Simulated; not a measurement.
LiNbO3 (R3c), PBEsol with spin-orbit coupling, rigid bands run with an electronic-structure code. Condition of this run: spin-orbit coupling switched on. Band gap 3.46 eV, N_c = 3.73e20 cm⁻³ and N_v = 4.29e20 cm⁻³ at 300 K, conductivity masses along z (a = (2.57, 1.48, 4.61) Å; b = (-2.57, 1.48, 4.61) Å; c = (0.00, -2.96, 4.61) Å) of 1.21 mₑ (electrons) and 4.88 mₑ (holes). Take k_BT = 0.02585 eV.

Find the intrinsic carrier density and the intrinsic Fermi level.

n_i = √(N_c N_v) exp(−E_g/2k_BT) = 4.00e20 × exp(−66.92) = 3.5e-9 cm⁻³. The level lies (k_BT/2) ln(N_v/N_c) = 2 meV from mid-gap (positive towards the conduction band). Each 0.1 eV added to the gap lowers n_i by a factor of 6.9.

A film of it is 3 nm thick, with its normal along the direction named. Estimate the confinement energies in an infinite well.

ħ²π²/(2m t²) = 0.376 eV·nm²/(m/mₑ × t²) gives 34.5 meV for electrons and 8.56 meV for holes, so the gap would widen to about 3.50 eV. Finite barriers and nonparabolic bands lower this, and with several valleys or bands the heaviest mass along the normal sets the lowest level, not this average.

What thermal injection velocity √(2k_BT/πm) limits a ballistic channel along the direction named?

4.89e6 cm/s for electrons and 2.44e6 cm/s for holes, a ratio of √(m_h/m_e) = 2.01, for dilute carriers.

Rigid bands with the computed gap; masses take one relaxation time for all states.
